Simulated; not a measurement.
# A computed series for CsPbI3: pressure series

The reference is CsPbI3 in the cubic perovskite structure (space group Pm-3m, No. 221).

```
CsPbI3
1.0
    6.33267     0.00000     0.00000
    0.00000     6.33267     0.00000
    0.00000     0.00000     6.33267
Cs Pb I
1 1 3
Direct
  0.00000   0.00000   0.00000
  0.50000   0.50000   0.50000
  0.00000   0.50000   0.50000
  0.50000   0.50000   0.00000
  0.50000   0.00000   0.50000
```

Cell and atoms are relaxed at each pressure.

Method: DFT with r2SCAN, PAW potentials and a 500 eV plane-wave cutoff, no SOC.

Computed cases, in order: pressure −2 GPa; pressure −1 GPa; 0 GPa (base); pressure 3 GPa; pressure 7 GPa; pressure 15 GPa; pressure 30 GPa; pressure 50 GPa; pressure 75 GPa; pressure 100 GPa.

Q: Between which two neighbouring cases does the band gap open or close?

A: Between pressure 7 GPa (0.63 eV) and pressure 15 GPa (zero). The whole series: pressure −2 GPa: 2.14 eV; pressure −1 GPa: 1.91 eV; 0 GPa (base): 1.70 eV; pressure 3 GPa: 1.18 eV; pressure 7 GPa: 0.63 eV; pressure 15 GPa: zero; pressure 30 GPa: zero; pressure 50 GPa: zero; pressure 75 GPa: zero; pressure 100 GPa: zero.

A case with no gap was solved on a k-mesh chosen for an insulator, which is coarse for it. Spin-orbit coupling, missing from these runs, strongly lowers the gap of lead iodides, so with it the gap would close at a lower pressure. Load acts through the strain it causes; cell and atoms are relaxed under it. Whether these cells are dynamically stable was not tested. No other phases were tried under pressure. All final runs are without spin polarisation. Many cubic perovskites are stable only at high temperature; tilts and polar distortions were not tested. This is not the structure that CsPbI3 has at room temperature and ambient pressure. Semilocal functionals tend to give too small gaps, so the pressure at which the gap closes also depends on the functional.
